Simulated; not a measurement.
Related cells compared by their work function (top / bottom face where they differ).

Cell A: a slab of Ru (hcp, P6₃/mmc) cut along (0001), 33 atoms, hexagonal cell of 5.44 Å (25.7 Å²), symmetry P3m1, 16.6 Å thick under 16 Å of vacuum, in-plane vectors held at the crystal's; planes from bottom to top: Ru4 × 8 | F; added, foreign or displaced atoms, above the top plane: F bound to 3 Ru at 2.28 Å; spin state with PBE: run without spin, k-point mesh 8×8×1.
```yaml
crystal:
  lattice:
    - [5.44387, 0.00000, 0.00000]
    - [2.72194, 4.71453, 0.00000]
    - [0.00000, 0.00000, 32.29448]
  atoms:
    - { symbol: Ru, position: [0.83336, 0.33332, 0.25077] }
    - { symbol: Ru, position: [0.33332, 0.33332, 0.25077] }
    - { symbol: Ru, position: [0.83333, 0.83333, 0.25080] }
    - { symbol: Ru, position: [0.33332, 0.83336, 0.25077] }
    - { symbol: Ru, position: [0.99998, 0.99998, 0.31463] }
    - { symbol: Ru, position: [0.50003, 0.99998, 0.31463] }
    - { symbol: Ru, position: [0.99998, 0.50003, 0.31463] }
    - { symbol: Ru, position: [0.50000, 0.50000, 0.31467] }
    - { symbol: Ru, position: [0.83316, 0.33342, 0.38132] }
    - { symbol: Ru, position: [0.33342, 0.33342, 0.38132] }
    - { symbol: Ru, position: [0.83333, 0.83333, 0.38145] }
    - { symbol: Ru, position: [0.33342, 0.83316, 0.38132] }
    - { symbol: Ru, position: [0.00008, 0.00008, 0.44773] }
    - { symbol: Ru, position: [0.49984, 0.00008, 0.44773] }
    - { symbol: Ru, position: [0.00008, 0.49984, 0.44773] }
    - { symbol: Ru, position: [0.50000, 0.50000, 0.44797] }
    - { symbol: Ru, position: [0.83361, 0.33320, 0.51418] }
    - { symbol: Ru, position: [0.33320, 0.33320, 0.51418] }
    - { symbol: Ru, position: [0.83333, 0.83333, 0.51423] }
    - { symbol: Ru, position: [0.33320, 0.83361, 0.51418] }
    - { symbol: Ru, position: [0.99930, 0.99930, 0.58046] }
    - { symbol: Ru, position: [0.50141, 0.99930, 0.58046] }
    - { symbol: Ru, position: [0.99930, 0.50141, 0.58046] }
    - { symbol: Ru, position: [0.50000, 0.50000, 0.58057] }
    - { symbol: Ru, position: [0.83222, 0.33389, 0.64706] }
    - { symbol: Ru, position: [0.33389, 0.33389, 0.64706] }
    - { symbol: Ru, position: [0.83333, 0.83333, 0.64906] }
    - { symbol: Ru, position: [0.33389, 0.83222, 0.64706] }
    - { symbol: Ru, position: [0.00404, 0.00404, 0.71116] }
    - { symbol: Ru, position: [0.49192, 0.00404, 0.71116] }
    - { symbol: Ru, position: [0.00404, 0.49192, 0.71116] }
    - { symbol: Ru, position: [0.50000, 0.50000, 0.71035] }
    - { symbol: F, position: [0.16667, 0.16667, 0.76341] }
```

Cell B: a slab of Ru (hcp, P6₃/mmc) cut along (0001), 9 atoms, hexagonal cell of 2.72 Å (6.4 Å²), symmetry P3m1, 16.5 Å thick under 16 Å of vacuum, in-plane vectors held at the crystal's; planes from bottom to top: Ru × 8 | F; added, foreign or displaced atoms, above the top plane: F bound to 3 Ru at 2.22 Å; spin state with PBE: run without spin, k-point mesh 20×20×1.
```
Ru8F
1.0
    2.72194     0.00000     0.00000
    1.36097     2.35727     0.00000
    0.00000     0.00000    32.29448
Ru F
8 1
Cartesian
  2.72194   1.57151   8.06809
  0.00000   0.00000  10.12927
  2.72194   1.57151  12.28497
  0.00000   0.00000  14.44690
  2.72194   1.57151  16.57696
  0.00000   0.00000  18.73048
  2.72194   1.57151  20.90925
  0.00000   0.00000  22.96500
  1.36097   0.78576  24.53498
```

All numbers come from an electronic-structure code, plane waves with PAW, the program's default PAW set, cutoff 420 eV, 500 eV for r2SCAN. The structures are at rest with PBE, within the held lattices; other levels are single points on them. Neutral cells; Fermi-Dirac smearing of at most 0.10 eV in the solids, energies taken to zero width. The lattices are those relaxed with PBE, so at other levels the solids can be strained, which adds to the spread. Larger cells are relaxed from a start prepared with the learned potential CHGNet, on a coarser mesh till forces fall under 0.03 eV/Å, which some starts already meet. The structures are the rest points that the relaxations reached, not proven lowest. The d electrons get no Hubbard U. Values are for these cell sizes. The runs are scalar-relativistic, without spin-orbit coupling. A dispersion term ran beside these levels; it doesn't touch the electrons. Vacuum level less Fermi level; the slabs are metallic.

Task: Give the work function (top / bottom face where they differ) (eV) at the level r2SCAN, cell by cell.

Result: 
```
system       r2SCAN
------  -----------
A       5.67 / 4.98
B       7.88 / 4.99
```

With r2SCAN the top face's value of B exceeds that of A by 2.21 eV.

Task: How do the other levels compare?

Result: 
```json
[
 {"cell": "A", "PBE": "5.59 / 4.98"},
 {"cell": "B", "PBE": "7.54 / 4.99"}
]
```

With PBE the top face's value of B exceeds that of A by 1.95 eV.
